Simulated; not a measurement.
# A computed series for KCl: response to strain

Consider KCl in the rock salt structure (space group Fm-3m, No. 225; a = 6.2427 Å). Axes: x, y, z lie along the cube axes.

Strains are applied to the cell and any free atomic positions relax; under biaxial strain the out-of-plane vector relaxes too.

Computed with PBEsol, no SOC.

Notes on the quantities. energy relative to the base: free energy F.

```csv
variant,energy relative to the base,band gap,out-of-plane strain,shortest interatomic distance,electron mass
base,0 meV/atom,5.10 eV,–,3.121 Å,0.43 mₑ (at Γ)
"biaxial strain −3.00 %, plane normal [001], relaxed out of plane",+9.4 meV/atom,5.26 eV,+0.89 %,3.028 Å,"0.40 mₑ out of plane, 0.44 mₑ in plane (at Γ)"
"biaxial strain −2.50 %, plane normal [001], relaxed out of plane",+6.4 meV/atom,5.23 eV,+0.75 %,3.043 Å,"0.40 mₑ out of plane, 0.44 mₑ in plane (at Γ)"
"biaxial strain −2.00 %, plane normal [001], relaxed out of plane",+4.0 meV/atom,5.21 eV,+0.60 %,3.059 Å,"0.41 mₑ out of plane, 0.44 mₑ in plane (at Γ)"
"biaxial strain −1.50 %, plane normal [001], relaxed out of plane",+2.2 meV/atom,5.18 eV,+0.45 %,3.075 Å,–
"biaxial strain −1.00 %, plane normal [001], relaxed out of plane",+1.0 meV/atom,5.16 eV,+0.31 %,3.090 Å,0.43 mₑ (at Γ)
"biaxial strain −0.50 %, plane normal [001], relaxed out of plane",+0.2 meV/atom,5.13 eV,+0.16 %,3.106 Å,0.43 mₑ (at Γ)
"biaxial strain +0.50 %, plane normal [001], relaxed out of plane",+0.2 meV/atom,5.07 eV,-0.12 %,3.118 Å,0.44 mₑ (at Γ)
"biaxial strain +1.50 %, plane normal [001], relaxed out of plane",+1.9 meV/atom,5.01 eV,-0.40 %,3.109 Å,–
"biaxial strain +2.00 %, plane normal [001], relaxed out of plane",+3.2 meV/atom,4.98 eV,-0.54 %,3.104 Å,"0.46 mₑ out of plane, 0.43 mₑ in plane (at Γ)"
```

Masses are band curvatures over ±0.01 Å⁻¹ around the edge. Stability against distortions was not tested.
